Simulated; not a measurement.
Start of a relaxation of (MgO)1/(ZnO)5 wurtzite (10-10) superlattice on GaN (MgO held in this type, which need not be the stable form):

```
CELL_PARAMETERS angstrom
      3.21813     0.00000     0.00000
      0.00000     5.24372     0.00000
      0.00000     0.00000    17.27801
ATOMIC_POSITIONS crystal
  Mg 0.00000 0.00000 0.00000
  O  0.00000 0.37600 0.00000
  Mg 0.50000 0.50000 0.05534
  O  0.50000 0.87600 0.05534
  Zn 0.50000 0.00000 0.16628
  O  0.50000 0.37600 0.16628
  Zn 0.00000 0.50000 0.22188
  O  0.00000 0.87600 0.22188
  Zn 0.00000 0.00000 0.33308
  O  0.00000 0.37600 0.33308
  Zn 0.50000 0.50000 0.38868
  O  0.50000 0.87600 0.38868
  Zn 0.50000 0.00000 0.49987
  O  0.50000 0.37600 0.49987
  Zn 0.00000 0.50000 0.55547
  O  0.00000 0.87600 0.55547
  Zn 0.00000 0.00000 0.66667
  O  0.00000 0.37600 0.66667
  Zn 0.50000 0.50000 0.72226
  O  0.50000 0.87600 0.72226
  Zn 0.50000 0.00000 0.83346
  O  0.50000 0.37600 0.83346
  Zn 0.00000 0.50000 0.88906
  O  0.00000 0.87600 0.88906
```

Method: PBE (plane waves to 420 eV, PAW). Scalar-relativistic, without spin–orbit coupling. Its k-point mesh 7×5×2, Fermi–Dirac width 0.01 eV.

Held fixed: cell quantities a, b, angles; free forces relaxed under 0.02 eV/Å.

### Question
What does it relax into, and how much energy is released?

### Answer
The energy falls by 0.073 eV, and the end has space group Pmn2_1, which the start had and the run cannot lower.

```
CELL_PARAMETERS angstrom
      3.21813     0.00000     0.00000
      0.00000     5.24372     0.00000
      0.00000     0.00000    17.27401
ATOMIC_POSITIONS crystal
  Mg 0.00000 0.00196 0.99966
  O  0.00000 0.38105 0.00042
  Mg 0.50000 0.50196 0.05569
  O  0.50000 0.88105 0.05492
  Zn 0.50000 0.99825 0.16484
  O  0.50000 0.38040 0.16442
  Zn 0.00000 0.49577 0.22275
  O  0.00000 0.87827 0.22250
  Zn 0.00000 0.99611 0.33205
  O  0.00000 0.37730 0.33202
  Zn 0.50000 0.49628 0.38942
  O  0.50000 0.87732 0.38960
  Zn 0.50000 0.99613 0.49906
  O  0.50000 0.37716 0.49882
  Zn 0.00000 0.49613 0.55629
  O  0.00000 0.87716 0.55652
  Zn 0.00000 0.99628 0.66592
  O  0.00000 0.37732 0.66574
  Zn 0.50000 0.49611 0.72330
  O  0.50000 0.87730 0.72332
  Zn 0.50000 0.99577 0.83259
  O  0.50000 0.37827 0.83284
  Zn 0.00000 0.49825 0.89051
  O  0.00000 0.88040 0.89092
```
